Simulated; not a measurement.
# Ni3Sn (space group P6_3/mmc, No. 194; non-magnetic)

```xyz
8
Lattice="5.2313 0.0000 0.0000 -2.6157 4.5304 0.0000 0.0000 0.0000 4.1926" Properties=species:S:1:pos:R:3 pbc="T T T"
Ni     2.6157     3.0851     1.0481
Ni     0.0000     1.4453     3.1444
Ni    -1.3639     3.8078     3.1444
Ni     3.9796     0.7227     1.0481
Ni     1.2517     0.7227     1.0481
Ni     1.3639     3.8078     3.1444
Sn     0.0000     3.0203     1.0481
Sn     2.6157     1.5101     3.1444
```

Calculations: PBEsol/PAW, no SOC. Γ-centred 10×10×11 mesh, Fermi–Dirac width 0.05 eV.

| Item | Result |
|---|---|
| Volume per atom | 12.42 Å³ |
| Density | 9.85 g/cm³ |
| Band gap | zero |
| Total energy | -5841.392 eV/atom (σ→0; compares only within this code and set-up) |

Stability against distortions was not tested. Seeded moments were not kept for the base. The final runs are not spin-polarised.
